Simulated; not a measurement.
Terminations of the (0001) surface of hcp Ti, measured from the surface 'clean 1x1'. Atoms come from or go to: Au: fcc Au, Cr: bcc Cr, antiferromagnetic, Cu: fcc Cu, Ga: alpha gallium, Hf: hcp Hf, I: ½ I2(g), Pd: fcc Pd, Re: hcp Re, Sb: rhombohedral Sb, Sn: beta tin, Ti: hcp Ti. ΔE is the energy of forming the row's surface from that one (negative: more stable at these reservoirs); the vacuum level's shift is aligned on the shared bottom. No zero-point or thermal terms. These are constructed structures in small cells; real faces may alloy, dewet or reconstruct in larger ones, and not all known structures of the face are among them. Slabs of six close-packed planes, with any added layer on top of these, Fermi-Dirac smearing of 0.1 eV. Bottom of the slabs: a bare face, its two planes held. Relaxed from the named starts with such symmetry as they have, on meshes of like density; energies extrapolated to zero smearing; no spin-orbit coupling, no U. Spin-polarised runs, if any, are marked in brackets, and their order is one that fits the cell; the others ran without spin. A dash marks a value that is undefined for that row (no clear gap, or no work function of a gapped slab) or was not read reliably on its mesh.

Calculation: PBE (plane waves to 420 eV, PAW).

```json
[
 {"surface": "a pseudomorphic layer of Au in the host's stacking", "atoms added per 1x1": "+1 Au", "ΔE per 1x1 (eV)": "?", "shift of the vacuum level (eV)": "-0.28", "work function (eV)": "4.11"},
 {"surface": "a pseudomorphic layer of Hf in the other hollow", "atoms added per 1x1": "+1 Hf", "ΔE per 1x1 (eV)": "0.20", "shift of the vacuum level (eV)": "0.23", "work function (eV)": "4.62"},
 {"surface": "a pseudomorphic layer of Re in the other hollow", "atoms added per 1x1": "+1 Re", "ΔE per 1x1 (eV)": "0.58", "shift of the vacuum level (eV)": "0.10", "work function (eV)": "4.49"},
 {"surface": "p(2x2) layer of I, one a cell, on the site that continues the host's stacking", "atoms added per 1x1": "+0.25 I", "ΔE per 1x1 (eV)": "-0.68", "shift of the vacuum level (eV)": "-0.40", "work function (eV)": "3.99"},
 {"surface": "a pseudomorphic layer of Ga in the host's stacking", "atoms added per 1x1": "+1 Ga", "ΔE per 1x1 (eV)": "-0.86", "shift of the vacuum level (eV)": "0.22", "work function (eV)": "4.60"},
 {"surface": "(√3x√3)R30° layer of I, one a cell, on the site that continues the host's stacking", "atoms added per 1x1": "+0.333 I", "ΔE per 1x1 (eV)": "-0.84", "shift of the vacuum level (eV)": "-0.53", "work function (eV)": "3.85"},
 {"surface": "(√3x√3)R30° surface alloy, Pd on one Ti site of the top plane", "atoms added per 1x1": "+0.333 Pd, -0.333 Ti", "ΔE per 1x1 (eV)": "-0.40", "shift of the vacuum level (eV)": "-0.33", "work function (eV)": "4.06"},
 {"surface": "a layer of Cr in place of the second plane [spin, 0.3 μB a cell, the largest moment on the bare bottom face, which has none in the spinless clean slab: ΔE and the vacuum level's shift include that difference, and the shift departs from the work function's change by about 0.1 eV]", "atoms added per 1x1": "+1 Cr, -1 Ti", "ΔE per 1x1 (eV)": "0.56", "shift of the vacuum level (eV)": "-0.27", "work function (eV)": "3.99"},
 {"surface": "a layer of Sn in place of the second plane", "atoms added per 1x1": "+1 Sn, -1 Ti", "ΔE per 1x1 (eV)": "0.06", "shift of the vacuum level (eV)": "0.17", "work function (eV)": "4.55"},
 {"surface": "a pseudomorphic layer of Cu in the host's stacking", "atoms added per 1x1": "+1 Cu", "ΔE per 1x1 (eV)": "?", "shift of the vacuum level (eV)": "-0.66", "work function (eV)": "3.73"},
 {"surface": "a pseudomorphic layer of Au in the other hollow", "atoms added per 1x1": "+1 Au", "ΔE per 1x1 (eV)": "?", "shift of the vacuum level (eV)": "-0.30", "work function (eV)": "4.08"},
 {"surface": "(√3x√3)R30° surface alloy, Sb on one Ti site of the top plane", "atoms added per 1x1": "+0.333 Sb, -0.333 Ti", "ΔE per 1x1 (eV)": "?", "shift of the vacuum level (eV)": "-0.39", "work function (eV)": "4.00"}
]
```

**Question.** What belongs in the gaps?

**Answer.** 
- a pseudomorphic layer of Au in the host's stacking, ΔE per 1x1 (eV): -0.93
- a pseudomorphic layer of Cu in the host's stacking, ΔE per 1x1 (eV): -0.24
- a pseudomorphic layer of Au in the other hollow, ΔE per 1x1 (eV): -0.92
- (√3x√3)R30° surface alloy, Sb on one Ti site of the top plane, ΔE per 1x1 (eV): -0.87
